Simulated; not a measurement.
Consider a (001) superlattice of 4 unit cells of LaScO3 and 4 of KTaO3 (both in the cubic perovskite type), in-plane lattice that of KTaO3; the cell holds La4O24Sc4K4Ta4 (LaScO3 held in this type, which need not be the stable form; untilted, as the cell's symmetry holds it, where a distortion can lie lower; ending in P4mm, so no longer cubic).

Method: PBE (plane waves to 420 eV, PAW). Scalar-relativistic, without spin–orbit coupling; the runs are not spin-polarised. Its k-point mesh 9×9×1, Fermi–Dirac width 0.05 eV.

**Question.** Predict its period.

**Answer.** The period is 33.74 Å, a mean c/a of 1.05 per perovskite cell. The in-plane lattice vector is 4.025 Å and the strain of bulk LaScO3 held on this lattice, in plane and along the normal is -1.13 %, then +0.55 %. The band offsets is not given, since the middle of a layer isn't like its bulk (the averaged potential bends, or planes rumple or pair).
